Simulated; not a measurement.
Convergence series on a (001) slab of TiB2 (cut from a parent of space group no. 191; 6 atoms in the cell)

```
CELL_PARAMETERS angstrom
      2.96450     0.00000     0.00000
     -1.48225     2.56733     0.00000
      0.00000     0.00000    18.84310
ATOMIC_POSITIONS crystal
  Ti 0.00000 0.00000 0.45716
  Ti 0.00000 0.00000 0.62851
  B  0.33333 0.66667 0.37149
  B  0.66667 0.33333 0.37149
  B  0.33333 0.66667 0.54283
  B  0.66667 0.33333 0.54283
```

Method of the run: revPBE, PAW files made with PBE (plane waves).

The starting cell comes from a database of computed structures (which also holds hypothetical and non-ambient phases and stackings), without a prior relaxation at this level. The slab is cut from that crystal, and its faces are unrelaxed. Its lattice was rescaled in the plane by a random factor within 2.5 % of one. Spin polarisation is off. The two faces of this cut differ, and no dipole correction was used.

Held fixed: kpoints.mp_grid.grid = 17 17 1; hamiltonian.xc = revpbe; hamiltonian.pseudopotentials = {kind: paw} (an earlier, softer set of the program's PAW files); scf.occupations.method = fermi_dirac; scf.occupations.width = 0.0037 Ry.

ΔF is the free energy per atom less that of the last row (28.0).

| vacuum between outermost atoms (Å) | ΔF (meV/atom) | largest force (eV/Å) | plane waves | iterations |
|---|---|---|---|---|
| 3.0 | -221.9 | 1.149 | 1143 | 10 |
| 4.0 | -60.2 | 1.089 | 1301 | 11 |
| 5.0 | -13.8 | 1.007 | 1401 | 11 |
| 6.0 | -5.1 | 0.960 | 1573 | 13 |
| 8.0 | -1.91 | 0.966 | 1843 | 13 |
| 10.0 | -1.11 | 0.974 | 2149 | 13 |
| 12.0 | -0.76 | 0.980 | 2469 | 14 |
| 14.0 | -0.54 | 0.983 | 2739 | 15 |
| 15.0 | -0.46 | 0.984 | 2887 | 14 |
| 18.0 | -0.28 | 0.987 | 3329 | 15 |
| 22.0 | -0.13 | 0.989 | 3929 | 17 |
| 28.0 | 0.00 | 0.991 | 4789 | 18 |

Largest force within 0.02 eV/Å of the last row: from vacuum between outermost atoms (Å) = 10.0 on; the one before it is off by 0.025 eV/Å. In the last row it is 0.991 eV/Å and still rising slowly with the vacuum, so this is not yet the limit of an isolated slab: without a dipole correction, the field between the images of a slab with two different faces dies off only slowly.

Keys are those of the program.
